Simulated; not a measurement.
# PbTe: band gap against strain

PbTe (rock salt, Fm-3m, 32.456 Å³/atom at rest) under an equal strain ε in the (111) plane with the normal axis free, as in a coherent film. LDA in a plane-wave DFT program (PAW, default set), 420 eV, 9×9×9 Γ-centred mesh, Fermi-Dirac smearing 0.05 eV; ions are relaxed within the symmetry of each cell. Gaps are the smallest over the k-mesh and a band path, without spin-orbit coupling; in all rows both band edges lie at or near the L points of the rock-salt zone, of which the strain sets the one along the normal apart from the other three. Runs with a gap under 0.1 eV are left out.

Here s stands for strain and Eg for gap.

| strain (%) | gap (eV) |
|---|---|
| -2.08 | ? |
| -1.25 | 0.35 |
| -0.83 | 0.43 |
| -0.42 | 0.50 |
| 0.00 | 0.57 |

Taking a straight line for Eg over the 4 complete rows: Means: s -0.62500, Eg 0.463. About the means, the sum of products is 0.15185 and the sum of squares of s is 0.86530; the slope is their ratio. Least squares gives Eg = 0.572 + 0.1755·s. Residuals (row less fit): -0.003, 0.004, 0.002, -0.002; standard error 0.004 (degrees of freedom: 2). Over these rows the gap moves by 18 ± 0.4 eV per unit strain.

Task: Estimate the missing Eg (s = -2.08); what did the run itself give?

Result: Eg = 0.572 + 0.1755 × (-2.08) = 0.207 eV. The calculation gives 0.17 eV, 0.037 eV below the prediction (9.3 % of the range of Eg in the table). The row lies outside the fitted rows, so this is an extrapolation. The fitted rows scatter only by rounding.

One order more, fitted to all 6 runs of the series, follows each within 0.01, so the miss is the next term of a smooth law. Spin-orbit coupling is left out; in PbTe it narrows the gap strongly, by an amount comparable to the gaps shown, so these rows show the trend at this level and not the real gap. Rows are the converged runs of the series near zero and its far end; series whose fitted rows scatter by over a few per cent of the range, as at a crossing or softening among them, aren't shown in this form. Most that stay on the fit to the last digits aren't either.
